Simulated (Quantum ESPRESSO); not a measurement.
Quantum ESPRESSO run on SrClF (P4/nmm, 6 atoms in the cell): self-consistent single point.

Level of theory: LDA (PZ), GBRV 1.5 ultrasoft (LDA) pseudopotentials (plane waves; Quantum ESPRESSO 7.5).

```xyz
6
Lattice="4.1296 0.0000 0.0000 0.0000 4.1296 0.0000 0.0000 0.0000 6.9766" Properties=species:S:1:pos:R:3 pbc="T T T"
Sr     0.0000     2.0648     5.5778
Sr     2.0648     0.0000     1.3988
Cl     2.0648     0.0000     4.4992
Cl     0.0000     2.0648     2.4774
F      2.0648     2.0648     0.0000
F      0.0000     0.0000     0.0000
```

Reference input (self-consistent single point, DFT, PBEsol, plane waves, GBRV 1.5 ultrasoft (PBESOL) pseudopotentials): ecutwfc = 40 Ry; ecutrho = 200 Ry; occupations = smearing; smearing = fermi-dirac; degauss = 0.000734986 Ry; potentials = {Sr: sr_pbesol_v1.uspp.F.UPF, Cl: cl_pbesol_v1.4.uspp.F.UPF, F: f_pbesol_v1.4.uspp.F.UPF}; K_POINTS = automatic 7 7 4 0 0 0; conv_thr = 1e-08 Ry; mixing_beta = 0.4. This run's input differs from it in these lines:

```diff
@@ -23,5 +23,5 @@
 ATOMIC_SPECIES
-Sr    87.6200  sr_pbesol_v1.uspp.F.UPF
-Cl    35.4500  cl_pbesol_v1.4.uspp.F.UPF
-F     18.9984  f_pbesol_v1.4.uspp.F.UPF
+Sr    87.6200  sr_lda_v1.uspp.F.UPF
+Cl    35.4500  cl_lda_v1.4.uspp.F.UPF
+F     18.9984  f_lda_v1.4.uspp.F.UPF
 ATOMIC_POSITIONS {angstrom}
```

Output, abridged:

```
     Self-consistent Calculation

     iteration #  1     ecut=    40.00 Ry     beta= 0.40

     negative rho (up, down):  1.565E-01 0.000E+00

     total energy              =    -305.12254626 Ry
     estimated scf accuracy    <       0.56926329 Ry

     iteration #  2     ecut=    40.00 Ry     beta= 0.40

     negative rho (up, down):  1.575E-01 0.000E+00

     total energy              =    -305.25579502 Ry
     estimated scf accuracy    <       0.04025754 Ry

     iteration #  3     ecut=    40.00 Ry     beta= 0.40

     negative rho (up, down):  1.586E-01 0.000E+00

     total energy              =    -305.25690337 Ry
     estimated scf accuracy    <       0.00891390 Ry

   [... 5 blocks of this kind left out ...]

     iteration #  9     ecut=    40.00 Ry     beta= 0.40

     negative rho (up, down):  1.590E-01 0.000E+00

     total energy              =    -305.25752459 Ry
     estimated scf accuracy    <       0.00000003 Ry

     iteration # 10     ecut=    40.00 Ry     beta= 0.40

     negative rho (up, down):  1.590E-01 0.000E+00
     End of self-consistent calculation

     the Fermi energy is     8.2393 ev

!    total energy              =    -305.25752460 Ry
     estimated scf accuracy    <          1.4E-09 Ry
     smearing contrib. (-TS)   =       0.00000000 Ry
     internal energy E=F+TS    =    -305.25752460 Ry

     convergence has been achieved in  10 iterations

     negative rho (up, down):  1.590E-01 0.000E+00

     Forces acting on atoms (cartesian axes, Ry/au):

     atom    1 type  1   force =     0.00000000    0.00000000    0.00816848
     atom    2 type  1   force =     0.00000000    0.00000000   -0.00816848
     atom    3 type  2   force =     0.00000000    0.00000000    0.00082171
     atom    4 type  2   force =     0.00000000    0.00000000   -0.00082171
     atom    5 type  3   force =     0.00000000    0.00000000    0.00000000
   [... lines left out ...]
     Total force =     0.011610     Total SCF correction =     0.000078
   [... lines left out ...]

     negative rho (up, down):  1.590E-01 0.000E+00
          total   stress  (Ry/bohr**3)                   (kbar)     P=      -46.58
  -0.00031994   0.00000000   0.00000000          -47.06        0.00        0.00
   0.00000000  -0.00031994   0.00000000            0.00      -47.06        0.00
   0.00000000   0.00000000  -0.00031010            0.00        0.00      -45.62

   JOB DONE.
```

The run converged in 10 iterations. Against the reference run the pressure goes from -1.78 to -4.66 GPa, the largest force goes from 0.067 to 0.210 eV/Å and the gap on the mesh goes from 5.775 to 5.635 eV.

The starting cell comes from a database of computed structures (which also holds hypothetical and non-ambient phases and stackings), without a prior relaxation at this level. With a pressure of about -5 GPa the cell is away from its equilibrium volume at this level.

Cost on one core of a shared machine: roughly 80 s.
